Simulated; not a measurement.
What x(In) = 0.833, 12 atoms, P31m does to GaN

Start from GaN in the wurtzite structure (space group P6_3mc, No. 186; a = 3.1826 Å, c = 5.1853 Å).

The other end (x = 1) is InN in the wurtzite structure (space group P6_3mc, No. 186): 15.47 Å³/atom, gap zero.

Now apply this change: In replaces 83.3 % of the Ga, ordered in a cell of 12 atoms (starting symmetry P31m) and fully relaxed.

Method: PBEsol, no SOC. Settings: 7×7×6 k-points, 0.05 eV Fermi–Dirac smearing, for the changed cell.

| quantity | base | changed | shift |
|---|---|---|---|
| volume per atom | 11.37 Å³ | 14.71 Å³ | +3.34 Å³ |
| density | 6.11 g/cm³ | 6.85 g/cm³ | +0.733 g/cm³ |
| shortest interatomic distance | 1.946 Å | 1.952 Å | +0.006 Å |
| band gap | 1.88 eV | zero | – |
| mixing energy (to 0.01 eV only: unlike meshes or grids) | – | +0.01 eV/atom | – |
| deviation of the volume from the linear (Vegard-type) interpolation | – | -0.5 % | – |
| mean first-shell distances | – | Ga–N 1.966 Å (end compound 1.946 Å), In–N 2.156 Å (end compound 2.156 Å) | – |

Final structure:

```xyz
12
Lattice="6.0224 0.0000 0.0000 -3.0112 5.2155 0.0000 0.0000 0.0000 5.6206" Properties=species:S:1:pos:R:3 pbc="T T T"
In    -0.9806     1.6985     5.6110
In     1.9612     0.0000     5.6110
In     2.0306     3.5170     5.6110
In     0.0000     3.4770     2.7957
In     3.0112     1.7385     2.7957
Ga     0.0000     0.0000     2.8037
N     -0.9312     1.6129     2.1586
N      1.8624     0.0000     2.1586
N      2.0800     3.6026     2.1586
N      0.0000     3.4770     4.9520
N      3.0112     1.7385     4.9520
N      0.0000     0.0000     4.7558
```

Each cell is one ordered arrangement of few atoms, which overstates ordering effects compared with a random alloy. Stability against distortions was not tested. The final runs are not spin-polarised. The zero or small gap of In5GaN6 and InN can change with the level of theory.
